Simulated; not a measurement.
We look at the energy of the reaction as written. Reaction: 4 cell B + 1/2 O2 (gas) → cell A. The sign is products less reactants.

Cell A: a stack of composition Ti24Al12C16O built on Ti (hcp, P6₃/mmc) (0001), with 24 atoms on that crystal's sites, 53 atoms, hexagonal cell of 5.88 Å (29.9 Å²), symmetry P3m1 within 0.02 Å, 22.5 Å thick under 15 Å of vacuum, in-plane vectors held at the crystal's, which may strain the added film; planes from bottom to top: C4 | Ti4 | Al4 | Ti4 | C4 | Ti4 | Al4 | Ti4 | C4 | Ti4 | Al4 | Ti4 | C3 | C | O, its two faces unlike (dipole correction applied); spin state with PBE: run without spin, k-point mesh 7×7×1.
```yaml
crystal:
  lattice:
    - [5.87971, 0.00000, 0.00000]
    - [-2.93985, 5.09198, 0.00000]
    - [0.00000, 0.00000, 37.66832]
  atoms:
    - { symbol: Ti, position: [0.16667, 0.33333, 0.23088] }
    - { symbol: Ti, position: [0.33326, 0.16674, 0.54395] }
    - { symbol: Ti, position: [0.33335, 0.16665, 0.42051] }
    - { symbol: Ti, position: [0.16667, 0.33333, 0.35748] }
    - { symbol: Al, position: [0.16667, 0.33333, 0.48222] }
    - { symbol: Al, position: [0.33332, 0.16668, 0.29596] }
    - { symbol: C, position: [0.00000, 0.99999, 0.20921] }
    - { symbol: C, position: [0.00000, 0.00000, 0.38910] }
    - { symbol: Ti, position: [0.16667, 0.33333, 0.60693] }
    - { symbol: Ti, position: [0.16667, 0.33333, 0.73522] }
    - { symbol: Al, position: [0.33375, 0.16625, 0.66872] }
    - { symbol: C, position: [0.99997, 0.99995, 0.57545] }
    - { symbol: C, position: [0.98987, 0.97974, 0.75511] }
    - { symbol: Ti, position: [0.16667, 0.83334, 0.23089] }
    - { symbol: Ti, position: [0.33326, 0.66652, 0.54395] }
    - { symbol: Ti, position: [0.33335, 0.66670, 0.42051] }
    - { symbol: Ti, position: [0.16664, 0.83332, 0.35748] }
    - { symbol: Al, position: [0.16663, 0.83332, 0.48226] }
    - { symbol: Al, position: [0.33332, 0.66665, 0.29596] }
    - { symbol: C, position: [0.00000, 0.50000, 0.20921] }
    - { symbol: C, position: [0.00000, 0.50000, 0.38910] }
    - { symbol: Ti, position: [0.16709, 0.83354, 0.60699] }
    - { symbol: Ti, position: [0.16853, 0.83426, 0.73055] }
    - { symbol: Al, position: [0.33375, 0.66749, 0.66872] }
    - { symbol: C, position: [0.99997, 0.50003, 0.57545] }
    - { symbol: C, position: [0.98987, 0.51013, 0.75511] }
    - { symbol: Ti, position: [0.66666, 0.33333, 0.23089] }
    - { symbol: Ti, position: [0.83348, 0.16674, 0.54395] }
    - { symbol: Ti, position: [0.83330, 0.16665, 0.42051] }
    - { symbol: Ti, position: [0.66668, 0.33336, 0.35748] }
    - { symbol: Al, position: [0.66668, 0.33337, 0.48226] }
    - { symbol: Al, position: [0.83335, 0.16668, 0.29596] }
    - { symbol: C, position: [0.50000, 0.00000, 0.20921] }
    - { symbol: C, position: [0.50000, 0.00000, 0.38909] }
    - { symbol: Ti, position: [0.66646, 0.33291, 0.60699] }
    - { symbol: Ti, position: [0.66574, 0.33147, 0.73055] }
    - { symbol: Al, position: [0.83251, 0.16625, 0.66872] }
    - { symbol: C, position: [0.50000, 0.00000, 0.57528] }
    - { symbol: C, position: [0.50000, 0.00000, 0.77626] }
    - { symbol: Ti, position: [0.66666, 0.83334, 0.23089] }
    - { symbol: Ti, position: [0.83333, 0.66667, 0.54395] }
    - { symbol: Ti, position: [0.83333, 0.66667, 0.42053] }
    - { symbol: Ti, position: [0.66668, 0.83332, 0.35748] }
    - { symbol: Al, position: [0.66668, 0.83332, 0.48226] }
    - { symbol: Al, position: [0.83333, 0.66667, 0.29596] }
    - { symbol: C, position: [0.50001, 0.50000, 0.20921] }
    - { symbol: C, position: [0.50000, 0.50000, 0.38910] }
    - { symbol: Ti, position: [0.66646, 0.83354, 0.60699] }
    - { symbol: Ti, position: [0.66574, 0.83426, 0.73055] }
    - { symbol: Al, position: [0.83333, 0.66667, 0.66865] }
    - { symbol: C, position: [0.50005, 0.50003, 0.57545] }
    - { symbol: C, position: [0.52026, 0.51013, 0.75511] }
    - { symbol: O, position: [0.50000, 0.00000, 0.80667] }
```

Cell B: a stack of composition Ti6Al3C4 built on Ti (hcp, P6₃/mmc) (0001), with 6 atoms on that crystal's sites, 13 atoms, hexagonal cell of 2.94 Å (7.5 Å²), symmetry P-6m2 within 0.02 Å, 20.6 Å thick under 16 Å of vacuum, in-plane vectors held at the crystal's, which may strain the added film; planes from bottom to top: C | Ti | Al | Ti | C | Ti | Al | Ti | C | Ti | Al | Ti | C; spin state with PBE: run without spin, k-point mesh 17×17×1.
```
CELL_PARAMETERS angstrom
      2.93985     0.00000     0.00000
     -1.46993     2.54599     0.00000
      0.00000     0.00000    36.37788
ATOMIC_POSITIONS crystal
  Ti 0.33333 0.66667 0.23980
  Ti 0.66667 0.33333 0.56388
  Ti 0.66667 0.33333 0.43612
  Ti 0.33333 0.66667 0.37089
  Al 0.33333 0.66667 0.50000
  Al 0.66667 0.33333 0.30722
  C  0.00000 0.00000 0.21740
  C  0.00000 0.00000 0.40361
  Ti 0.33333 0.66667 0.62911
  Ti 0.33333 0.66667 0.76020
  Al 0.66667 0.33333 0.69278
  C  0.00000 0.00000 0.59639
  C  0.00000 0.00000 0.78260
```

Reference: an isolated O2 molecule (triplet) in a box of 11 × 11 × 13 Å.

All numbers come from an electronic-structure code, plane waves with PAW, the program's default PAW set, cutoff 420 eV, 500 eV for r2SCAN. The structures are at rest with PBE, within the held lattices; other levels are single points on them. Neutral cells; Fermi-Dirac smearing of at most 0.10 eV in the solids, energies taken to zero width. The lattices are those relaxed with PBE or held as stated, so at other levels the solids can be strained, which adds to the spread. Larger cells are relaxed from a start prepared with the learned potential CHGNet, on a coarser mesh till forces fall under 0.03 eV/Å, which some starts already meet. A dispersion term (D3(BJ), or D4 for r2SCAN) was computed beside these levels and is taken off wherever the name lacks it. The PAW files were made for PBE and serve at the other functionals too. Space groups of crystals are read within 0.01 Å. Static lattices, no vibrational contributions. No structure search was made; lower ones may exist. Values are for these cell sizes. The cells' k-point meshes differ in density, so the last digit is unsettled. Cell A has symmetry P3m1 within 0.02 Å and got no random move, so less symmetric positions, which may lie lower, weren't tried. Cell B has symmetry P-6m2 within 0.02 Å and got no random move, so less symmetric positions, which may lie lower, weren't tried.

Question: What value does PBE give?

Answer: -4.38 eV, for 4 cell B + 1/2 O2 (gas) → cell A.

Question: List the value at the remaining levels and say how far they part.

Answer: 
| Functional | value (eV) | less PBE |
|---|---|---|
| r2SCAN | -4.41 | -0.03 |

The levels shown span only 0.03 eV, too little to tell them apart.
